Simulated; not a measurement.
Cs₂O (R-3m, No. 166) was calculated with G0W0@PBEsol (plane waves, hard PAW, contour deformation, complete-basis limit).

Settings: largest k mesh 6×6×6 (not extrapolated in the mesh).

Cell (relaxed with PBEsol):

```cif
data_Cs2O
_chemical_formula_sum 'Cs2 O1'
_space_group_name_H-M_alt 'P 1'
_space_group_IT_number 1
_cell_length_a 7.32315
_cell_length_b 7.32315
_cell_length_c 7.32315
_cell_angle_alpha 32.596
_cell_angle_beta 32.596
_cell_angle_gamma 32.596
loop_
_space_group_symop_operation_xyz
  'x, y, z'
loop_
_atom_site_label
_atom_site_type_symbol
_atom_site_fract_x
_atom_site_fract_y
_atom_site_fract_z
_atom_site_occupancy
Cs1 Cs 0.26077 0.26077 0.26077 1
Cs2 Cs 0.73923 0.73923 0.73923 1
O1 O 0.00000 0.00000 0.00000 1
```

Q: Predict the band gap.

A: 
- band gap = 1.99 eV

Note: the gap holds a correction of +0.36 eV to the complete basis.

Spin–orbit coupling is not included.

Computed values are for the static lattice.

It cost around 7 core-hours (rough) of CPU time.

The program is a code for electronic structure.
